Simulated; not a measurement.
Consider PbS (space group Cmcm, No. 63; a = 4.112 Å, b = 11.627 Å, c = 4.268 Å; a cell from a computed database, its experimental status unchecked; a molecular crystal). Axes: x, y, z lie along a, b, c of the conventional cell.

(Cell as relaxed with PBE-D3(BJ).)

Levels (PAW): PBE-D3(BJ) (420 eV, scalar-relativistic without spin-orbit coupling); r2SCAN+rVV10 (500 eV, no spin-orbit coupling).

Each level relaxes its own structure.

```csv
base,PBE-D3(BJ),r2SCAN+rVV10
volume per atom,25.50 Å³,25.80 Å³
band gap,1.06 eV,1.34 eV
```

Modification: strain tensor (xx, yy, zz, yz, xz, xy) = (−0.27, −0.60, +1.54, −1.43, +0.28, −0.25) %, atoms relaxed at fixed cell.

| quantity | PBE-D3(BJ) | r2SCAN+rVV10 |
|---|---|---|
| stress (xx, yy, zz, yz, xz, xy; compression positive) | (-0.49, 0.16, -1.06, 0.47, -0.33, 0.00) GPa | (-0.47, 0.13, -1.10, 0.46, -0.33, 0.00) GPa |
| shortest interatomic distance | 2.701 Å | 2.679 Å |
| energy relative to the base (free energy F) | +2.5 meV/atom | +2.5 meV/atom |

PBE-D3(BJ)'s shortest interatomic distance lies 0.022 Å above r2SCAN+rVV10's (0.8 %); the two agree on the energy relative to the base. Neither level is exact; r2SCAN+rVV10 is the comparison here, not a measurement.

With Pb present, leaving out spin-orbit coupling can change the band edges. No phonon test of stability was made. The D3 term's C6 switches between coordination references near this geometry, which can add small steps to energies. This is not the structure that PbS has at room temperature and ambient pressure.
